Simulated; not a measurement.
Consider a (001) superlattice of 4 unit cells of BaTiO3 and 4 of SrHfO3 (both in the cubic perovskite type), in-plane lattice that of BaTiO3; the cell holds Ba4O24Ti4Sr4Hf4 (BaTiO3 and SrHfO3 held in this type, which need not be the stable form; untilted, as the cell's symmetry holds it, where a distortion can lie lower; relaxed in P4mm to a polar state, with Ba and Ti shifted against O along the normal, so no longer cubic).

Values marked by level come from PBE (plane waves to 420 eV, PAW); HSE06 (plane waves to 420 eV, PAW). Geometries and values that name no level are of the first. No spin–orbit coupling; the runs are not spin-polarised; PBE gaps are too small against experiment. Its k-point mesh 6×6×1, Fermi–Dirac width 0.01 eV. HSE06 ran on meshes of its own (4×4×1); its edges and gaps are taken over the mesh and over extra points off it, mostly where PBE has its edges.

### Question
Predict its period and gap.

### Answer
- period: 33.80 Å
- in-plane lattice vector: 4.019 Å
- strain of bulk SrHfO3 held on this lattice, in plane and along the normal: -3.16 %, then +1.52 %
- PBE gap of the superlattice over the mesh and listed points off it: 1.68 eV
- band offsets: not given, since the middle of a layer isn't like its bulk (the averaged potential bends, or planes rumple or pair)
- HSE06 gap of the superlattice over the mesh and listed points off it: 3.03 eV
